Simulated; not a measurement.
## A computed series for Se: response to strain

Take Se (space group P3_121, No. 152; made of chains) as the base.

```yaml
crystal:
  lattice:
    - [4.52940, 0.00000, 0.00000]
    - [-2.26470, 3.92257, 0.00000]
    - [0.00000, 0.00000, 5.04244]
  atoms:
    - { symbol: Se, position: [0.21841, 0.00000, 0.83333] }
    - { symbol: Se, position: [0.00000, 0.21841, 0.16667] }
    - { symbol: Se, position: [0.78159, 0.78159, 0.50000] }
```

Cartesian axes are those of the cell as printed.

Strains are applied to the cell and any free atomic positions relax; under stress the whole cell relaxes.

Computed with Kohn–Sham DFT with the PBE functional, run with PAW and 420 eV plane waves, no spin-orbit coupling, earlier PAW set.

Problem. Only one of these has no band gap. Which?
A) tensor shear ε_xz = −1.94 %
B) uniaxial stress, 8 GPa tension along z
C) strain tensor (xx, yy, zz, yz, xz, xy) = (+1.09, +0.21, −0.48, +0.12, +0.58, −1.20) %
D) uniaxial strain ε_yy = +1.20 %

Solution. B, uniaxial stress, 8 GPa tension along z. Computed: strain tensor (xx, yy, zz, yz, xz, xy) = (+1.09, +0.21, −0.48, +0.12, +0.58, −1.20) %: 1.25 eV; tensor shear ε_xz = −1.94 %: 1.11 eV; uniaxial stress, 8 GPa tension along z: zero; uniaxial strain ε_yy = +1.20 %: 1.06 eV

A case with no gap was solved on a k-mesh chosen for an insulator, which is coarse for it. Beyond what the load breaks, stability against distortions was not tested. No dispersion term is included, though the crystal is made of layers, chains or molecules, so its spacings can come out too wide. The zero or small gap of Se under uniaxial stress, 8 GPa tension along z can change with the level of theory.
